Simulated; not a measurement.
# Effect of strain tensor (xx, yy, zz, yz, xz, xy) = (−0.25, +0.69, +0.63, −0.38, −1.22, +0.92) % on IrO2

Consider IrO₂ in the rutile structure (space group P4_2/mnm, No. 136; a = 4.488 Å, c = 3.162 Å). Axes: x, y, z lie along a, b, c of the conventional cell.

Modification: strain tensor (xx, yy, zz, yz, xz, xy) = (−0.25, +0.69, +0.63, −0.38, −1.22, +0.92) %, atoms relaxed at fixed cell.

Method: r2SCAN (PAW, no spin-orbit coupling), earlier PAW set. Γ-centred 11×11×15 mesh, Fermi–Dirac width 0.05 eV.

Space group: P-1 (No. 2) (base P4_2/mnm (No. 136))
Energy relative to the base (free energy F): +6.4 meV/atom
Pressure (mean of the normal stresses, compression positive): -3.3 GPa (base 0.0 GPa)
Band gap: zero (base zero)
Largest internal atomic displacement: 0.018 Å
Stress (xx, yy, zz, yz, xz, xy; compression positive): (-2.2, -2.7, -4.9, 0.8, 2.8, -4.0) GPa (rough)

Without a gap, meshes like the base's 11×11×15 leave anisotropic stresses uncertain by several tenths of a GPa, and small strain energies with them. Whether these cells are dynamically stable was not tested. No Hubbard U is applied, and correlation can decide whether such a compound is a metal. All final runs are without spin polarisation.
